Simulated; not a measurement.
The band gap in a series of structures.

Cell A: Si (I-43m), 46 atoms in the conventional cubic cell of edge 10.062 Å, the same framework as cell B with Si in place of Ge, the relaxed perfect crystal repeated, atoms not moved again; this is a structure built by hand that this text hasn't matched to a measured one, k-point mesh 2×2×2 on the run's own vectors.

Cell B: Ge (I-43m), 23 atoms in the cell; this is a structure built by hand that this text hasn't matched to a measured one, k-point mesh 5×5×5 on the run's own vectors.
```yaml
crystal:
  lattice:
    - [-5.23990, 5.23990, 5.23990]
    - [5.23990, -5.23990, 5.23990]
    - [5.23990, 5.23990, -5.23990]
  atoms:
    - { symbol: Ge, position: [0.00000, 0.00000, 0.00000] }
    - { symbol: Ge, position: [0.27091, 0.27091, 0.27091] }
    - { symbol: Ge, position: [0.00000, 0.00000, 0.72909] }
    - { symbol: Ge, position: [0.00000, 0.72909, 0.00000] }
    - { symbol: Ge, position: [0.72909, 0.00000, 0.00000] }
    - { symbol: Ge, position: [0.50000, 0.25000, 0.75000] }
    - { symbol: Ge, position: [0.50000, 0.75000, 0.25000] }
    - { symbol: Ge, position: [0.75000, 0.50000, 0.25000] }
    - { symbol: Ge, position: [0.25000, 0.50000, 0.75000] }
    - { symbol: Ge, position: [0.25000, 0.75000, 0.50000] }
    - { symbol: Ge, position: [0.75000, 0.25000, 0.50000] }
    - { symbol: Ge, position: [0.44031, 0.44031, 0.16931] }
    - { symbol: Ge, position: [0.27100, 0.27100, 0.83069] }
    - { symbol: Ge, position: [0.72900, 0.55969, 0.00000] }
    - { symbol: Ge, position: [0.55969, 0.72900, 0.00000] }
    - { symbol: Ge, position: [0.16931, 0.44031, 0.44031] }
    - { symbol: Ge, position: [0.83069, 0.27100, 0.27100] }
    - { symbol: Ge, position: [0.00000, 0.72900, 0.55969] }
    - { symbol: Ge, position: [0.00000, 0.55969, 0.72900] }
    - { symbol: Ge, position: [0.44031, 0.16931, 0.44031] }
    - { symbol: Ge, position: [0.27100, 0.83069, 0.27100] }
    - { symbol: Ge, position: [0.55969, 0.00000, 0.72900] }
    - { symbol: Ge, position: [0.72900, 0.00000, 0.55969] }
```

Plane-wave PAW calculations with the program, its default PAW set, cutoff 500 eV. The structures are at rest with r2SCAN. Neutral cells; Fermi-Dirac smearing of at most 0.05 eV in the solids, energies taken to zero width. Larger cells are relaxed on a coarser mesh till forces fall under 0.03 eV/Å, which some starts already meet. The structures are the rest points that the relaxations reached, not proven lowest. The runs are scalar-relativistic, without spin-orbit coupling. A dispersion term ran beside these levels; it doesn't touch the electrons. Gaps are highest filled to lowest empty Kohn-Sham level on the run's k-point mesh, states of defects and surfaces included; edges off the mesh make the true gap smaller, and under 0.08 eV counts as none; a gap is called direct where the least direct separation is within 0.02 eV of it.

### Question
Give the band gap (eV) at the level r2SCAN, cell by cell.

### Answer
```json
[
 {"cell": "A", "r2SCAN": "1.60"},
 {"cell": "B", "r2SCAN": "1.32"}
]
```

With r2SCAN the value of A exceeds that of B by about 0.3 eV.
